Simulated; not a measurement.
The structure below was relaxed with PBE, no SOC.

Space group Fm-3m (No. 225); a = 5.5409 Å, b = 5.5409 Å, c = 5.5409 Å, α = 90.00°, β = 90.00°, γ = 90.00°

```
atom  site  symmetry       x       y       z
----  ----  --------  ------  ------  ------
Ge      4a      m-3m  0.0000  0.0000  0.0000
F       8c      -43m  0.2500  0.2500  0.2500
```

### Question
Write out a cell with all atoms.

### Answer
```xyz
12
Lattice="5.5409 0.0000 0.0000 0.0000 5.5409 0.0000 0.0000 0.0000 5.5409" Properties=species:S:1:pos:R:3 pbc="T T T"
Ge     0.0000     0.0000     0.0000
F      1.3852     1.3852     4.1557
F      1.3852     4.1557     4.1557
Ge     0.0000     2.7705     2.7705
F      1.3852     4.1557     1.3852
F      1.3852     1.3852     1.3852
Ge     2.7705     0.0000     2.7705
F      4.1557     1.3852     1.3852
F      4.1557     4.1557     1.3852
Ge     2.7705     2.7705     0.0000
F      4.1557     4.1557     4.1557
F      4.1557     1.3852     4.1557
```
This is the conventional cell.

Stability against distortions was not tested. The cell was made from PbF2 by this change: Pb → Ge; the result is a hypothetical phase, not in the database extracts checked.
